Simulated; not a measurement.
A 32-atom cell of P on the Pt site in fcc Pt, charge 0, off equilibrium (a step of a relaxation). All values below come from PBE, PAW (plane waves to 420 eV). 6×6×6 shifted k-points, no spin polarisation. The relaxation began from host sites. No random moves were made, so the site's symmetry is held.

```
32
Lattice="7.940 0.000 0.000 0.000 7.940 0.000 0.000 0.000 7.940" Properties=species:S:1:pos:R:3 pbc="T T T"
P      0.000     0.000     0.000
Pt     0.000     1.939     1.939
Pt     1.939     0.000     1.939
Pt     1.939     1.939     0.000
Pt     0.000     0.000     3.970
Pt     0.000     1.939     6.001
Pt     1.939     0.000     6.001
Pt     1.971     1.971     3.970
Pt     0.000     3.970     0.000
Pt     0.000     6.001     1.939
Pt     1.971     3.970     1.971
Pt     1.939     6.001     0.000
Pt     0.000     3.970     3.970
Pt     0.000     6.001     6.001
Pt     1.971     3.970     5.969
Pt     1.971     5.969     3.970
Pt     3.970     0.000     0.000
Pt     3.970     1.971     1.971
Pt     6.001     0.000     1.939
Pt     6.001     1.939     0.000
Pt     3.970     0.000     3.970
Pt     3.970     1.971     5.969
Pt     6.001     0.000     6.001
Pt     5.969     1.971     3.970
Pt     3.970     3.970     0.000
Pt     3.970     5.969     1.971
Pt     5.969     3.970     1.971
Pt     6.001     6.001     0.000
Pt     3.970     3.970     3.970
Pt     3.970     5.969     5.969
Pt     5.969     3.970     5.969
Pt     5.969     5.969     3.970
```

Q: Which atoms (counted from 1) feel the largest forces, and how much energy is released by the end of this relaxation?

A: 
```
atom     Fx     Fy     Fz  size (eV/Å)
----  -----  -----  -----  -----------
Pt2    0.00   0.30   0.30         0.42
Pt3    0.30   0.00   0.30         0.42
Pt4    0.30   0.30   0.00         0.42
Pt6    0.00   0.30  -0.30         0.42
Pt7    0.30   0.00  -0.30         0.42
Pt14   0.00  -0.30  -0.30         0.42
Pt12   0.30  -0.30   0.00         0.42
Pt10   0.00  -0.30   0.30         0.42
Pt28  -0.30  -0.30   0.00         0.42
Pt23  -0.30   0.00  -0.30         0.42
Pt19  -0.30   0.00   0.30         0.42
Pt20  -0.30   0.30   0.00         0.42
```
Relaxation lowers the energy by 0.079 eV.
